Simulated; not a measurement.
## Pressure series in FeSb2

The parent structure is FeSb₂ (space group Pnnm, No. 58; a = 5.773 Å, b = 6.429 Å, c = 3.119 Å; non-magnetic).

Cell and atoms are relaxed at each pressure.

Level of theory: PBEsol, PAW, cutoff 420 eV, no spin-orbit coupling.

```csv
pressure (GPa),volume per atom (Å³/atom)
-2,19.640
-1,19.463
0,19.294
0.7,19.182
1.5,19.057
3,18.836
5,18.562
7.5,?
10,17.962
```

Problem. Fit the third-order Birch–Murnaghan form P(V) = (3B₀/2)[(V₀/V)^(7/3) − (V₀/V)^(5/3)]·[1 + (3/4)(B₀′ − 4)((V₀/V)^(2/3) − 1)] (squares taken in P) to the rows shown and predict the withheld row.

Solution. Least squares on the printed values gives V₀ = 19.295 Å³/atom, B₀ = 118 GPa, B₀′ = 4.8; this predicts 18.248 Å³/atom, and the run gives 18.248 Å³/atom, in agreement.

Load acts through the strain it causes; cell and atoms are relaxed under it. Whether these cells are dynamically stable was not tested. No other phases were tried under pressure. Seeded moments were not kept for the base. The base started in Pnn2 and relaxed to Pnnm at this level. All final runs are without spin polarisation.
